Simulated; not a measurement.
## silicon: the defect Sb on the Si site + Sb on the Si site (Sb_Si+Sb_Si)

The numbers are results of PBE, PAW (plane waves to 420 eV), not measurements. Cell: 64 sites, 2×2×2; final energies on a 2×2×2 shifted mesh. Sites at the start: the Si site; Si 2.37 Å away. Energies of charged states are corrected for periodic images (point charge plus alignment at distant sites). Dielectric constants: PBE linear response of the host. Host gap at this level: 0.61 eV. Finite-size and sampling errors can reach tenths of an eV here. The semilocal functional narrows the gap, so deep levels can fall outside it. Spin–orbit coupling is left out, which matters for these heavy elements. Each state is the lowest found from its start.

Formation energies E_f are given with the Fermi level at the valence-band maximum. Chemical conditions: host crystal and elements as references (Δμ(Si) = 0.00 eV, Δμ(Sb) = 0.00 eV; Sb taken from its element, since no compound that bounds it was computed at this level; only phases computed here count, gases as isolated molecules at 0 K). Reference phases: Sb: rhombohedral Sb, Si: silicon.

```tsv
charge	moment (μB)	point group	largest move off a lattice site (Å)	image correction with alignment (eV)	E_f, host crystal and elements as references (eV)
+2	not spin-polarised	D3d	0.25	1.16	1.48
+1†	fractional	–	0.26	0.47	–
0†	not spin-polarised	–	0.27	0.00	2.39
```

† Not settled in this cell, so no level is given: charge +1: fractional moment, a level filled in part, carriers not clearly localised; charge 0: carriers not clearly localised, level within 0.1 eV of a band edge or past it.

Point groups are those of the whole cell at tolerances of 0.03 and 0.1 Å ("near" where only the looser one holds); none is given for unsettled states.

Starting moments that weren't kept: charge +1 began with 1 μB and ended with 0.4.

Flagged in the runs: a doubtful potential alignment.

All states together cost about 50 core-minutes (a rough figure).
